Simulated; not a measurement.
## Short convergence ladders for NiO (R3m, 4 atoms in the cell)

```yaml
crystal:
  lattice:
    - [4.15910, 2.07955, 2.07955]
    - [2.07955, 4.15910, 2.07955]
    - [2.07955, 2.07955, 4.15910]
  atoms:
    - { symbol: Ni, position: [0.00347, 0.00347, 0.00347], spin: 2.0 }
    - { symbol: Ni, position: [0.50000, 0.50000, 0.50000], spin: -2.0 }
    - { symbol: O, position: [0.25000, 0.25000, 0.25000] }
    - { symbol: O, position: [0.75000, 0.75000, 0.75000] }
```
(The spins are starting values, not results.)

Base method: PBEsol, PAW files made with PBE (plane waves).

Base settings: basis.ecutwfc = 420 eV; kpoints.mp_grid.grid = 8 8 8; hamiltonian.xc = pbesol; hamiltonian.pseudopotentials = {kind: paw} (the program's default PAW files); magnetization.spin_polarized = true; scf.occupations.method = fermi_dirac; scf.occupations.width = 0.01 eV.

The count of work is k-points × plane waves × bands × iterations; it is no time. Core times come from one kind of shared machine, to one figure; runs under 30 s give none.

**The cutoff for other potential files**

Level: DFT, PBEsol, plane waves, harder PAW files (source: dft) made with PBE.

In this ladder: hamiltonian.pseudopotentials = {kind: paw, source: dft}.

The second cell is the first with its lattice scaled by 0.98.

The mesh stays at the base's, so the ladder's end is converged at best in this setting alone.

The first pressure column holds the program's estimate of the finite-basis (Pulay) stress, which hides part of the cutoff error; the other is without it.

Only quantities that move along the ladder and can be compared are tabulated.

| basis.ecutwfc | free energy less the last step's (meV/atom) | energy of the compressed cell less the first (meV/atom) | pressure (GPa) | pressure without the Pulay estimate (GPa) | largest difference of a force vector from the last step's (eV/Å) | count of work / last | core time / last (rough) |
|---|---|---|---|---|---|---|---|
| 420 eV | 5185.43 | -41.38 | -13.24 | -460.32 | 0.229 | 0.10 | – |
| 510 eV | 1076.47 | -8.64 | -7.36 | -123.20 | 0.086 | 0.14 | – |
| 650 eV | 70.42 | 3.45 | -5.80 | -17.08 | 0.015 | 0.22 | 0.3 |
| 790 eV | 3.32 | 2.29 | -5.76 | -6.42 | 0.001 | 0.30 | 0.3 |
| 930 eV | 0.70 | 2.38 | -5.75 | -5.76 | 0.000 | 0.35 | 0.4 |
| 1115 eV | 0.41 | 2.36 | -5.75 | -5.77 | 0.000 | 0.45 | 0.5 |
| 1395 eV | 0.16 | 2.35 | -5.75 | -5.76 | 0.000 | 0.64 | 0.7 |
| 1860 eV | 0.00 | 2.35 | -5.75 | -5.76 | 0.000 | 1.0 | 1 |

Coarsest basis.ecutwfc that holds the free energy within 2 meV/atom of the last step, with all finer ones: 930 eV, at 0.35 of the last step's count of work and about 0.4 of the last step's time; the step before is off by 3.3 meV/atom.

Coarsest basis.ecutwfc that holds the pressure without the Pulay estimate within 0.1 GPa of the last step, with all finer ones: 930 eV, at 0.35 of the last step's count of work and about 0.4 of the last step's time; the step before is off by 0.66 GPa.

Coarsest basis.ecutwfc that holds the forces within 0.02 eV/Å of the last step, with all finer ones: 650 eV, at 0.22 of the last step's count of work and about 0.3 of the last step's time; the step before is off by 0.086 eV/Å.

The energy difference between the two cells stays within 1 meV/atom of the last step's from 790 eV on, the total only from 930 eV on: much of the error is common to both cells and cancels.

At the lowest cutoff the pressure without the Pulay estimate lies 455 GPa under the last step's, the usual sign of Pulay stress in an incomplete plane-wave basis.

**The density cutoff**

The second cell is the first with its lattice scaled by 0.98.

The mesh stays at the base's, so the ladder's end is converged at best in this setting alone.

Only quantities that move along the ladder and can be compared are tabulated.

```tsv
basis.ecutrho_ratio	free energy less the last step's (meV/atom)	energy of the compressed cell less the first (meV/atom)	pressure (GPa)	largest difference of a force vector from the last step's (eV/Å)
2	-10.19	6.27	-4.09	0.013
3	-0.04	2.69	-5.65	0.000
4	0.00	2.71	-5.65	0.000
5	0.00	2.71	-5.65	0.000
6	0.00	2.71	-5.65	0.000
8	0.00	2.71	-5.65	0.000
10	0.00	2.71	-5.65	0.000
12	0.00	2.71	-5.65	0.000
16	0.00	2.71	-5.65	0.000
```

Coarsest basis.ecutrho_ratio that holds the energy of the compressed cell less the first within 0.5 meV/atom of the last step, with all finer ones: 3; the step before is off by 3.6 meV/atom.

Coarsest basis.ecutrho_ratio that holds the forces within 0.005 eV/Å of the last step, with all finer ones: 3; the step before is off by 0.013 eV/Å.

Coarsest basis.ecutrho_ratio that holds the free energy within 1 meV/atom of the last step, with all finer ones: 3; the step before is off by 10 meV/atom.

**The relaxed cell against the cutoff**

On NiO (Fm-3m, 4 atoms in the cell): atoms on their sites.

In this ladder: relax = cell and atoms.

The mesh stays at the base's, so the ladder's end is converged at best in this setting alone.

Only quantities that move along the ladder and can be compared are tabulated.

```tsv
basis.ecutwfc	relaxed volume (Å³/atom)	relaxation steps	core time / last (rough)
295 eV	8.791	26	1
355 eV	8.755	9	0.6
420 eV	8.746	7	0.6
505 eV	8.747	5	0.6
630 eV	8.746	5	1
840 eV	8.746	5	1
```

Coarsest basis.ecutwfc that holds the relaxed volume within 0.017 Å³/atom of the last step, with all finer ones: 355 eV; the step before is off by 0.045 Å³/atom.

At the lowest cutoff the cell relaxes to a volume 0.5 % larger than at the highest. The program relaxes on a stress corrected for the finite basis.

On the base run: the starting cell has typed, rounded lattice constants, without a prior relaxation at this level. Its lattice was rescaled by up to half a per cent. One atom was moved a little off its site on purpose. The magnetic order is the one reached from the typed start; others were not searched systematically.

Left out of this page: 2 runs of the series stopped by limits of time or memory.

Keys are those of the program.
